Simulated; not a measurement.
Functionals compared on a slab of composition GeH (4 atoms a cell, 3.8 Å from the lowest to the highest atom), a constructed model, named by its composition alone, at the in-plane lattice given, in the program (plane waves, PAW). The structure was relaxed with PBE; the other rows are single points on it. Cutoff 420 eV (500 eV for r2SCAN). All three functionals used the mesh 6x6x1.

End structure:

```xyz
4
Lattice="4.0600 0.0000 0.0000 2.0300 3.5161 0.0000 0.0000 0.0000 27.0000" Properties=species:S:1:pos:R:3 pbc="T T T"
Ge     0.0000     0.0000     9.5814
Ge     2.0300     1.1720    10.3186
H      0.0000     0.0000     8.0291
H      2.0300     1.1720    11.8709
```

Model: 4-atom slab, 6x6x1 mesh, Fermi-Dirac 0.025 eV, dipole correction, all atoms relaxed; held to the start's symmetry, so lower structures may exist; no spin, no spin-orbit, no U. These notes are the PBE run's.

```
functional  gap of the slab on its k-mesh (eV)  highest filled level below the top vacuum level (eV)           rough cost of the single point
----------  ----------------------------------  ----------------------------------------------------  ---------------------------------------
PBE                                       1.04                                                  4.92                                        –
r2SCAN                                    1.36                                                  5.10           around 15 core-seconds (rough)
HSE06                                      ___                                                   ___  about 3.0 core-minutes (a rough figure)
```

**Question.** Complete the blanks.

**Answer.** 
- HSE06, gap of the slab on its k-mesh (eV): 1.78
- HSE06, highest filled level below the top vacuum level (eV): 5.30

The program is a quantum-chemistry and plane-wave code.
